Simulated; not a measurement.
Worked example: self-consistent single point of InSe (P6_3/mmc, 8 atoms in the cell) in the unnamed code

Computed with HSE06, default PAW files made with PBE (plane waves; the unnamed code).

Input as run:

Unnamed-code input:
```yaml
crystal:
  lattice:
    - [4.080126, 0.000000, 0.000000]
    - [-2.040063, 3.533493, 0.000000]
    - [0.000000, 0.000000, 17.594010]
  atoms:
    - { symbol: In, position: [0.333333, 0.666667, 0.330300] }
    - { symbol: In, position: [0.666667, 0.333333, 0.669700] }
    - { symbol: In, position: [0.666667, 0.333333, 0.830300] }
    - { symbol: In, position: [0.333333, 0.666667, 0.169700] }
    - { symbol: Se, position: [0.333333, 0.666667, 0.597320] }
    - { symbol: Se, position: [0.666667, 0.333333, 0.402680] }
    - { symbol: Se, position: [0.666667, 0.333333, 0.097320] }
    - { symbol: Se, position: [0.333333, 0.666667, 0.902680] }
basis:
  ecutwfc: 420.0
kpoints:
  mp_grid: { grid: [4, 4, 1] }
hamiltonian:
  xc: hse06
  pseudopotentials: { kind: paw }
scf:
  occupations: { method: gaussian, width: 0.02 }
output:
  forces: true
  eigenvalues: true
  stress: true
```

Output, abridged:

```
WARN the atoms were moved onto the symmetric positions of the space group found under crystal.symmetry.tolerance 1.0e-5 (fractional …
WARN output.stress: scf.convergence.dr2_threshold = 1e-7 eV (the SCF's general default) is looser than the 8e-10 eV advised for a printed stress (1e-10 eV for …
WARN output.stress: scf.exx.energy_threshold = 1e-6 eV is looser than the 8e-8 eV advised for a stress under a hybrid functional (1e-8 eV for each atom of the …
WARN dft: RAYON_NUM_THREADS=1 ignored (pool sized by the plan → 1); use --threads N
Pseudopotentials: kind: paw
Pseudopotential: In, paw, valence charge 13
Pseudopotential: Se, paw, valence charge 16
Crystal: 8 atoms, lattice volume = 253.655 Å³
Basis set: ecut = 420 eV, 4931 PW (Γ), exchange–correlation on 60×60×240 points (8 copies of the dense FFT grid, shifted against one another)
Bands: 70, of which v1, the nominal top of the filled ones, is band 58 counted from 1 (57 counted from 0)
Symmetry: 24 space group operations
Space group: P63/mmc (ITA 194), of the structure as read, at distance tolerance 6.3e-5 Å
k-points: 4 of 16
PAW frozen core: In, regenerated for the run's functional, and the local potential with it
PAW frozen core: Se, regenerated for the run's functional, and the local potential with it
Initial density: superposition of atomic densities (neutral atoms: chi_scale 0, normalization atom), corrected by the library's trained network
Initial wavefunctions: pseudopotential atomic-orbital guess
Eigensolver: davidson
Functional: x = pbe(κ = 0.804, μ = 0.2195149727645171), c = pbe(β = 0.06672455060314922), warm-up for x = pbe(κ = 0.804, μ = 0.2195149727645171) + 0.25 (exact − pbe) at short range (hse, ω = 0.20786987370883472 Å⁻¹), c = pbe(β = [...]
   [... inner SCF lines left out ...]
SCF 1 stopped early in 5 iterations: F = -44271.731549 eV  dr2 = 3.08e-6
Functional: x = pbe(κ = 0.804, μ = 0.2195149727645171) + 0.25 (exact − pbe) at short range (hse, ω = 0.20786987370883472 Å⁻¹), c = pbe(β = 0.06672455060314922); HSE06 as pw.x's `hse` composes it (authors' and Libxc's form: `xc: wpbeh`)
Exchange kernel: α = 0.2500, screened, ω = 0.2079 Å⁻¹, Wigner–Seitz truncation, v(0) = 1035.5866 eV·Å³, q-mesh 4×4×1, nearest image of the exchange supercell L = 16.32 Å, pair-density grid 20×20×80, without the augmentation charges, whose exchange [...]
SCF 2 stopped early in 8 iterations: F = -44293.753402 eV  dr2 = 5.25e-6
hybrid outer 1: dexx = +3.449e-2 eV, tail = 2.06e-4 eV
Exchange kernel: α = 0.2500, screened, ω = 0.2079 Å⁻¹, Wigner–Seitz truncation, v(0) = 1035.5866 eV·Å³, q-mesh 4×4×1, nearest image of the exchange supercell L = 16.32 Å, pair-density grid 20×20×80, without the augmentation charges, whose exchange [...]
SCF 3 converged in 5 iterations: F = -44293.753580 eV  dr2 = 5.26e-9
hybrid outer 2: dexx = +1.895e-6 eV, tail = 8.50e-8 eV, Δε = 2.16e-3 eV (about 8.29e-5 eV left of the loop's levels), ΔF = 4.31e-3 eV/Å (tail 7.83e-4)
Exchange kernel: α = 0.2500, screened, ω = 0.2079 Å⁻¹, Wigner–Seitz truncation, v(0) = 1035.5866 eV·Å³, q-mesh 4×4×1, nearest image of the exchange supercell L = 16.32 Å, pair-density grid 20×20×80, without the augmentation charges, whose exchange [...]
SCF 4 converged in 2 iterations: F = -44293.753580 eV  dr2 = 3.38e-10
hybrid outer 3: dexx = +7.751e-10 eV, tail = 8.68e-10 eV, Δε = 1.20e-4 eV (about 2.36e-5 eV left of the loop's levels), ΔF = 2.08e-4 eV/Å (tail 1.60e-4)
hybrid SCF converged: 3 outer / 15 inner (+5 warm-up), last move |dexx| = 7.75e-10 eV, tail = 8.68e-10 eV
Stability not checked (fock_operator)
Free energy (F): -44293.753580 eV
Frozen-core exchange: fock
Harris-Foulkes:  -44293.753580 eV  (|F-HF|=8.73e-11)
Internal energy: -44293.753580 eV  (E = F + TS)
E sigma→0 (E₀):  -44293.753580 eV
Fermi energy:    6.333353 eV
--- Per-component energies (eV) ---
  E_band       = -2218.102970
  E_kinetic    = 1439.496880
  E_local      = -16533.710671  (includes V_loc(G=0)·N_el)
  E_nonlocal   = -915.343916
  E_hartree    = 7606.655645
  E_xc         = -1015.650346
  E_vxc        = -628.180057  (∫ρ·V_xc dr)
  E_exx        = -401.989483  (= α·E_x^exact, valence–valence)
  E_paw        = -24142.851094  (= ΣΔE_a)
  E_vpaw       = 10.305366  (= ΣTr[D̂ρ^β])
  E_aug_tail   = -0.002321  (compensation charges beyond the density's cutoff)
  E_ewald      = -10328.119273
  E_core_change = -2.239005  (= ΣΔE_core)
  E_smearing   = -0.000000  (= −TS)
  E_closure    = 0.000003  (closes the sum)
  Σ components = -44293.753580   (vs F -44293.753580, Δ=0.00e0)
--- Forces (eV/Å), atoms counted from 1 ---
  atom   1  In    -0.00000000     0.00000000     0.14581670
  atom   2  In     0.00000000    -0.00000000    -0.14581670
  atom   3  In     0.00000000     0.00000000     0.14581670
  atom   4  In     0.00000000    -0.00000000    -0.14581670
  atom   5  Se    -0.00000000     0.00000000     0.32027741
  atom   6  Se     0.00000000    -0.00000000    -0.32027741
  atom   7  Se    -0.00000000    -0.00000000     0.32027741
  atom   8  Se     0.00000000     0.00000000    -0.32027741
  max |Σ_I F_I| component: 6.94e-18 eV/Å
--- Stress (GPa, compression-positive) ---
       -1.206383       0.000000       0.000000
        0.000000      -1.206383       0.000000
        0.000000       0.000000      -1.216757
  P = ⅓ Tr σ = -1.2098 GPa (-12.098 kbar)
  The stress holds the Pulay correction. Without it, at fixed plane waves, as pw.x and ABINIT print it: P = -1.2358 GPa
--- Band table (eV) ---
  k-point 0: bands = ["-45.2726", "-45.2726", "-45.2726", "-45.2726", "-45.2726", "-45.2726", "-45.2726", "-45.2726", "-45.2451", "-45.2451", "-45.2450", "-45.2450", "-45.2450", "-45.2450", "-45.2450", "-45.2450", "-45.2339", "-45.2339", "-45.2339", [...]
  k-point 1: bands = ["-45.2726", "-45.2726", "-45.2726", "-45.2726", "-45.2726", "-45.2726", "-45.2726", "-45.2726", "-45.2451", "-45.2450", "-45.2450", "-45.2450", "-45.2450", "-45.2450", "-45.2450", "-45.2450", "-45.2339", "-45.2339", "-45.2339", [...]
  k-point 2: bands = ["-45.2726", "-45.2726", "-45.2726", "-45.2726", "-45.2725", "-45.2725", "-45.2725", "-45.2725", "-45.2451", "-45.2450", "-45.2450", "-45.2450", "-45.2450", "-45.2450", "-45.2450", "-45.2450", "-45.2339", "-45.2339", "-45.2339", [...]
  k-point 3: bands = ["-45.2726", "-45.2726", "-45.2726", "-45.2726", "-45.2725", "-45.2725", "-45.2725", "-45.2725", "-45.2450", "-45.2450", "-45.2450", "-45.2450", "-45.2450", "-45.2450", "-45.2450", "-45.2450", "-45.2339", "-45.2339", "-45.2339", [...]
```

The run converged, with 20 iterations in all over 4 SCF loops.

The starting cell comes from a database of computed structures (which also holds hypothetical and non-ambient phases and stackings), without a prior relaxation at this level. Its lattice was rescaled by a random factor within 2.5 % of one. The unnamed code's pressure includes its estimate of the finite-basis (Pulay) stress.

Cost on one core of a shared machine: roughly 2 min.
